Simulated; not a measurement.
Output of an unnamed-code run (abridged):

```
WARN the atoms were moved onto the symmetric positions of the space group found under crystal.symmetry.tolerance 1.0e-5 (fractional …
WARN dft: RAYON_NUM_THREADS=1 ignored (pool sized by the plan → 1); use --threads N
Pseudopotentials: kind: paw
Pseudopotential: Tl, paw, valence charge 13
Crystal: 2 atoms, lattice volume = 56.716 Å³
Basis set: ecut = 420 eV, 1099 PW (Γ), exchange–correlation on 48×48×80 points (8 copies of the dense FFT grid, shifted against one another)
Bands: 17, of which v1, the nominal top of the filled ones, is band 13 counted from 1 (12 counted from 0)
Symmetry: 12 space group operations
Space group: P-3m1 (ITA 164), of the structure as read, at distance tolerance 3.8e-5 Å
k-points: 84 of 726
Initial density: superposition of atomic densities (neutral atoms: chi_scale 0, normalization atom), corrected by the library's trained network
Initial wavefunctions: pseudopotential atomic-orbital guess
Eigensolver: davidson
Functional: x = pbe(κ = 0.804, μ = 0.2195149727645171), c = pbe(β = 0.06672455060314922)
SCF iter   1: F=—  HF=-22888.249211 eV  |F-HF|=—  |Δ(HF+E_count)|=         —  Δρ=6.57e-4  dr2=3.18e-4  ethr=1.77e-3  ⟨swp⟩=5.8  Hψ=7032  notcnv=0
all-band conjugate gradients solve this SCF's bands
preconditioner: auto → Kerker (q_TF=auto, 2.396 Å⁻¹)
SCF iter   2: F=—  HF=-22888.247436 eV  |F-HF|=—  |Δ(HF+E_count)|=   1.78e-3  Δρ=4.29e-4  dr2=1.47e-4  ethr=1.22e-6  ⟨swp⟩=2.0  Hψ=2935  notcnv=0
SCF iter   3: F=—  HF=-22888.247463 eV  |F-HF|=—  |Δ(HF+E_count)|=   2.62e-5  Δρ=1.46e-4  dr2=1.67e-5  ethr=5.66e-7  ⟨swp⟩=2.5  Hψ=2115  notcnv=0
SCF iter   4: F=—  HF=-22888.247456 eV  |F-HF|=—  |Δ(HF+E_count)|=   6.24e-6  Δρ=5.73e-5  dr2=1.31e-6  ethr=6.41e-8  ⟨swp⟩=3.0  Hψ=2507  notcnv=0
iter 5 did not close the SCF: its close was put off for the readings that it lacked (scf_convergence_deferred on its scf_iter line)
SCF iter   5: F=-22888.247457 eV  HF=-22888.247457 eV  |F-HF|=1.83e-9  |Δ(HF+E_count)|=   5.25e-7  Δρ=1.01e-5  dr2=6.22e-8  ethr=5.05e-9  ⟨swp⟩=2.0  Hψ=2499  notcnv=0
SCF iter   6: F=-22888.247457 eV  HF=-22888.247457 eV  |F-HF|=4.54e-9  |Δ(HF+E_count)|=   2.06e-8  Δρ=3.68e-6  dr2=8.60e-9  ethr=2.39e-10  ⟨swp⟩=2.7  Hψ=4768  notcnv=0
SCF 1 converged in 6 iterations: F = -22888.247457 eV  dr2 = 8.60e-9
SCF converged after 6 iterations
Free energy (F): -22888.247457 eV
Harris-Foulkes:  -22888.247457 eV  (|F-HF|=4.54e-9)
Internal energy: -22888.241193 eV  (E = F + TS)
E sigma→0 (E₀):  -22888.244325 eV
Entropy (-TS):   -0.006264 eV (-3.132 meV/atom)
Fermi energy:    10.506703 eV
--- Per-component energies (eV) ---
  E_band       = 18.932587
  E_kinetic    = 668.048252
  E_local      = -1739.655830  (includes V_loc(G=0)·N_el)
  E_nonlocal   = 634.279005
  E_hartree    = 643.281042
  E_xc         = -462.035379
  E_vxc        = -285.066396  (∫ρ·V_xc dr)
  E_paw        = -20328.149053  (= ΣΔE_a)
  E_vpaw       = -545.230688  (= ΣTr[D̂ρ^β])
  E_aug_tail   = 0.000067  (compensation charges beyond the density's cutoff)
  E_ewald      = -2304.009298
  E_smearing   = -0.006264  (= −TS)
  E_closure    = 0.000000  (closes the sum)
  Σ components = -22888.247457   (vs F -22888.247457, Δ=0.00e0)
--- Forces (eV/Å), atoms counted from 1 ---
  atom   1  Tl     0.00000000    -0.00000000    -0.14536581
  atom   2  Tl     0.00000000     0.00000000     0.14536581
  max |Σ_I F_I| component: 0.00e0 eV/Å
--- Stress (GPa, compression-positive) ---
        3.444622       0.000000       0.000000
        0.000000       3.444622       0.000000
        0.000000       0.000000       3.829033
  P = ⅓ Tr σ = 3.5728 GPa (35.728 kbar)
  The stress holds the Pulay correction. Without it, at fixed plane waves, as pw.x and ABINIT print it: P = 3.5259 GPa
--- Band table (eV; the first three rows and the last of 84) ---
  k-point 0: bands = ["-1.3016", "-1.0606", "-1.0466", "-1.0466", "-0.9962", "-0.9962", "-0.9235", "-0.9235", "-0.5796", "-0.5796", "0.4338", "5.4604", "7.6733", "18.5428", "18.5428", "20.6439", "20.6439"]
  k-point 1: bands = ["-1.2817", "-1.0723", "-1.0723", "-1.0661", "-1.0095", "-1.0095", "-0.8739", "-0.8739", "-0.5898", "-0.5898", "0.5876", "4.4334", "9.0051", "18.6652", "18.6652", "19.7509", "20.4979"]
  k-point 2: bands = ["-1.2291", "-1.0943", "-1.0919", "-1.0919", "-1.0459", "-1.0459", "-0.7823", "-0.7823", "-0.6247", "-0.6247", "1.0633", "3.0441", "11.3066", "16.8312", "19.0141", "19.0141", "20.0883"]
  k-point 83: bands = ["-1.2340", "-1.2263", "-1.0348", "-0.9805", "-0.9236", "-0.8896", "-0.7875", "-0.7780", "-0.5652", "-0.5647", "6.3429", "6.4065", "9.3473", "9.4185", "11.1184", "11.2906", "18.1294"]
```

The structure:

```
CELL_PARAMETERS angstrom
      1.72481    -2.98746     0.00000
      1.72481     2.98746     0.00000
      0.00000     0.00000     5.50344
ATOMIC_POSITIONS crystal
  Tl 0.33333 0.66667 0.25909
  Tl 0.66667 0.33333 0.75000
```

### Question
Write an input that gives this output.

### Answer
Other spellings and defaults could give the same log, and not every line can be read from it. The input that was run (DFT, PBE, plane waves, default PAW files):

Unnamed-code input:
```yaml
crystal:
  lattice:
    - [1.72481000, -2.98745900, 0.00000000]
    - [1.72481000, 2.98745900, 0.00000000]
    - [0.00000000, 0.00000000, 5.50344000]
  atoms:
    - { symbol: Tl, position: [0.33333300, 0.66666700, 0.25908500] }
    - { symbol: Tl, position: [0.66666700, 0.33333300, 0.75000000] }
basis:
  ecutwfc: 420.0
kpoints:
  mp_grid: { grid: [11, 11, 6] }
hamiltonian:
  xc: pbe
  pseudopotentials: { kind: paw }
scf:
  occupations: { method: gaussian, width: 0.1 }
output:
  forces: true
  eigenvalues: true
  stress: true
```

The starting cell has typed, rounded lattice constants, without a prior relaxation at this level. Its lattice was rescaled by up to half a per cent. One atom was moved a little off its site on purpose. Spin-orbit coupling is off. With a pressure of about 4 GPa the cell is away from its equilibrium volume at this level. The unnamed code's pressure includes its estimate of the finite-basis (Pulay) stress.

The unnamed code is an electronic-structure program.
